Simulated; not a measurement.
wurtzite GaN, (0001) cell, strained to GaN +3.0% (held in plane at the lattice of GaN strained by +3 %): strain +3.00 and +3.00 % in plane, -1.33 % along the normal after relaxing.

```xyz
4
Lattice="3.3147 0.0000 0.0000 -1.6573 2.8706 0.0000 0.0000 0.0000 5.1740" Properties=species:S:1:pos:R:3 pbc="T T T"
Ga     0.0000     1.9137    -0.0179
N      0.0000     1.9137     1.9633
Ga     1.6573     0.9569     2.5691
N      1.6573     0.9569     4.5503
```

Levels used, each named beside its values: PBE (plane waves to 420 eV, PAW); PBE with spin-orbit coupling (plane waves to 420 eV, PAW); HSE06 (plane waves to 420 eV, PAW); HSE06 with spin-orbit coupling (plane waves to 420 eV, PAW). Geometries and values that name no level are of the first. Values not marked SOC have no spin–orbit coupling; PBE gaps are too small against experiment. Its k-point mesh 12×12×6, Fermi–Dirac width 0.01 eV. HSE06 ran on meshes of its own (9×9×4, 6×6×3); its edges and gaps are taken over the mesh and over extra points off it, mostly where PBE has its edges.

All levels ran on one geometry.

| level | mesh | gap (eV) | valence edge over the mean potential (eV) | conduction edge (eV) |
|---|---|---|---|---|
| PBE | 12×12×6 | 1.34 | 3.80 | 5.13 |
| HSE06 | 9×9×4 | [?] | [?] | [?] |
| PBE+SOC | 12×12×6 | 1.34 | 3.80 | 5.13 |
| HSE06+SOC | 6×6×3 | [?] | [?] | [?] |

Problem. Fill in the missing entries.

Solution. 
- HSE06, gap (eV): 2.52
- HSE06, valence edge over the mean potential (eV): 3.00
- HSE06, conduction edge (eV): 5.53
- HSE06+SOC, gap (eV): 2.53
- HSE06+SOC, valence edge over the mean potential (eV): 3.00
- HSE06+SOC, conduction edge (eV): 5.53
